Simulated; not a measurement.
Starting structure for S on the 1x1 (0001) surface of hexagonal WC (cut with top plane W), one in a 3x3 cell, started at the site 'top W'.

Host crystal: hexagonal WC, a metal or without a clear band gap (PBE).

```xyz
64
Lattice="8.7662 0.0000 0.0000 -4.3831 7.5917 0.0000 0.0000 0.0000 28.0000" Properties=species:S:1:pos:R:3 pbc="T T T"
W      0.0000     0.0000     9.7753
W     -1.4610     2.5306     9.7753
W     -2.9221     5.0611     9.7753
W      2.9221     0.0000     9.7753
W      1.4610     2.5306     9.7753
W      0.0000     5.0611     9.7753
W      5.8441     0.0000     9.7753
W      4.3831     2.5306     9.7753
W      2.9221     5.0611     9.7753
C      1.4610     0.8435    11.1335
C      0.0000     3.3741    11.1335
C     -1.4610     5.9047    11.1335
C      4.3831     0.8435    11.1335
C      2.9221     3.3741    11.1335
C      1.4610     5.9047    11.1335
C      7.3051     0.8435    11.1335
C      5.8441     3.3741    11.1335
C      4.3831     5.9047    11.1335
W      0.0000     0.0000    12.5749
W     -1.4610     2.5306    12.5749
W     -2.9221     5.0611    12.5749
W      2.9221     0.0000    12.5749
W      1.4610     2.5306    12.5749
W      0.0000     5.0611    12.5749
W      5.8441     0.0000    12.5749
W      4.3831     2.5306    12.5749
W      2.9221     5.0611    12.5749
C      1.4610     0.8435    14.0000
C      0.0000     3.3741    14.0000
C     -1.4610     5.9047    14.0000
C      4.3831     0.8435    14.0000
C      2.9221     3.3741    14.0000
C      1.4610     5.9047    14.0000
C      7.3051     0.8435    14.0000
C      5.8441     3.3741    14.0000
C      4.3831     5.9047    14.0000
W      0.0000     0.0000    15.4251
W     -1.4610     2.5306    15.4251
W     -2.9221     5.0611    15.4251
W      2.9221     0.0000    15.4251
W      1.4610     2.5306    15.4251
W      0.0000     5.0611    15.4251
W      5.8441     0.0000    15.4251
W      4.3831     2.5306    15.4251
W      2.9221     5.0611    15.4251
C      1.4610     0.8435    16.8665
C      0.0000     3.3741    16.8665
C     -1.4610     5.9047    16.8665
C      4.3831     0.8435    16.8665
C      2.9221     3.3741    16.8665
C      1.4610     5.9047    16.8665
C      7.3051     0.8435    16.8665
C      5.8441     3.3741    16.8665
C      4.3831     5.9047    16.8665
W      0.0000     0.0000    18.2247
W     -1.4610     2.5306    18.2247
W     -2.9221     5.0611    18.2247
W      2.9221     0.0000    18.2247
W      1.4610     2.5306    18.2247
W      0.0000     5.0611    18.2247
W      5.8441     0.0000    18.2247
W      4.3831     2.5306    18.2247
W      2.9221     5.0611    18.2247
S      2.9221     0.0000    20.9647
```

Calculation: PBE (plane waves to 420 eV, PAW).

Set-up: 64 atoms, 8.4 Å thick at the start under the adsorbate (thin: gaps and levels are the slab's own); mesh 4x4x1; 0.1 eV smearing; dipole correction on; 27 atoms held, the rest relaxed; start symmetry kept, larger cells not searched; spin-polarised, no spin-orbit, no U, no dispersion correction. Held atoms (counted from 1): 1, 2, 3, 4, 5, 6, 7, 8, 9, 10, 11, 12, 13, 14, 15, 16, 17, 18, 19, 20, 21, 22, 23, 24, 25, 26, 27.

Problem. Which atoms move most when this structure relaxes, how far, and what energy is gained?

Solution. the energy falls by 1.42 eV. The run ends with a moment of 0.0 μB a cell. At the end it is bonded to W. The kept threefold symmetry holds S directly over that W atom, so this need not be a minimum against sideways moves, nor the preferred site. Moves over a fifth of the largest (Å, atoms counted from 1):

```json
[
 {"atom": "S64", "Δx": "0.00", "Δy": "0.00", "Δz": "-0.42"},
 {"atom": "W58", "Δx": "0.00", "Δy": "0.00", "Δz": "0.12"}
]
```

Path of the relaxation:

| step | E − E_final (eV) | largest force component (eV/Å) |
|---|---|---|
| 1 | 1.422 | 3.999 |
| 2 | 0.405 | 2.830 |
| 3 | 0.067 | 1.846 |
| 4 | 0.033 | 0.857 |
| 5 | 0.002 | 0.216 |
| 6 | 0.000 | 0.044 |
| 7 | 0.000 | 0.010 |
